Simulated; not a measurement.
**Response to strain in Ni**

Take Ni in the hcp (Mg type) structure (space group P6_3/mmc, No. 194; a = 2.450 Å, c = 4.014 Å; ferromagnetic; relaxed with 0.1 eV smearing) as the base. Axes: x lies along a and z along c of the hexagonal cell.

Strains are applied to the cell and any free atomic positions relax; under biaxial strain the out-of-plane vector relaxes too; under stress the whole cell relaxes.

Level of theory: PBEsol (PAW, no spin-orbit coupling), earlier PAW set.

Notes on the quantities. pressure: mean of the normal stresses, compression positive.

```csv
change,pressure,largest site moment,volume per atom,space group
base,0.0 GPa,0.65 μB,10.43 Å³,P6_3/mmc (No. 194)
"biaxial strain −1.64 %, plane normal [001], relaxed out of plane",5.4 GPa,0.64 μB,10.21 Å³,P6_3/mmc (No. 194)
"biaxial strain +0.69 %, plane normal [001], relaxed out of plane",-1.9 GPa,0.66 μB,10.53 Å³,P6_3/mmc (No. 194)
"biaxial strain +4.12 %, plane normal [001], relaxed out of plane",?,0.68 μB,?,P6_3/mmc (No. 194)
isotropic strain +0.27 %,-1.8 GPa,0.66 μB,10.52 Å³,P6_3/mmc (No. 194)
isotropic strain +2.89 %,-15.7 GPa,0.69 μB,11.37 Å³,P6_3/mmc (No. 194)
uniaxial strain ε_xx = −2.06 %,5.0 GPa,0.64 μB,10.22 Å³,Cmcm (No. 63)
tensor shear ε_xz = −0.49 %,0.0 GPa,0.65 μB,10.43 Å³,C2/c (No. 15)
"uniaxial stress, 2 GPa compression along x",–,0.65 μB,10.40 Å³,Cmcm (No. 63)
tensor shear ε_xy = +2.27 %,0.3 GPa,0.65 μB,10.43 Å³,P2_1/m (No. 11)
```

Task: Some entries are withheld; estimate them.

Result: 
- biaxial strain +4.12 %, plane normal [001], relaxed out of plane, pressure: -9.1 GPa
- biaxial strain +4.12 %, plane normal [001], relaxed out of plane, volume per atom: 10.98 Å³

The magnetic state is the one reached from the starting moments; the real material's order can differ, and small cells can't hold many antiferromagnetic ones. Beyond what the load breaks, stability against distortions was not tested. This is not the structure that Ni has at room temperature and ambient pressure.
